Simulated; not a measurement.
**Migration barriers: interstitial O in corundum, neutral cell**

Consider interstitial O in corundum, neutral cell. Calculation: PBE, PAW (plane waves to 420 eV).

Cell of 120 host sites held at the relaxed PBE lattice; the Γ point alone; Fermi-Dirac width 0.01 eV, spin-restricted; finite-size errors left in. Energies are static. The charge state is imposed; whether it is stable for some Fermi level was not computed. Sites that were not tried may lie lower.

Barriers: single points on a 2×2×2 k-point mesh shifted by half a step along c at the bands' geometries.

```tsv
Route	Start site over the lowest site run (eV)	Hop (Å)	Forward barrier (eV)	Backward barrier (eV)	Neighbours at the start	Neighbours at the saddle	Saddle order	Forward, on the band's own sampling (eV)
a concerted move, in which O travels most	0.18	0.75	0.18	0.36	2 Al at 1.86, Al at 1.99; O at 1.44, O at 2.14 Å	Al at 1.87, Al at 1.92, Al at 2.01; O at 1.43 Å	not checked	0.17
a concerted move, in which O travels most	0.00	1.68	1.06	1.06	Al at 1.87, Al at 1.94; O at 1.47 Å	Al at 1.79; O at 1.70, O at 1.87 Å	not checked	1.07
```

Paths come from nudged elastic bands with a climbing image. Of the routes that converged and passed our checks, the lowest saddle point lies 0.36 eV above the lowest of the sites run (a concerted move, in which O travels most); both sites run are split forms, in which the extra O is bonded to a lattice O, and other sites and routes may lie lower. That short move keeps the O–O bond (1.43 Å at the saddle) and only rearranges the pair locally, so 0.36 eV is not by itself a barrier to long-range migration. A further band (a concerted move, in which O travels most (a rearrangement that moves the defect's centre by under 1 Å), 1.51 Å) gave 0.90 eV forward on its own sampling, 1.07 eV above the lowest site run, but a shoulder points to a second hump between its images, so it is not taken as a result.

The whole set of runs took very roughly 1.5 core-hours.
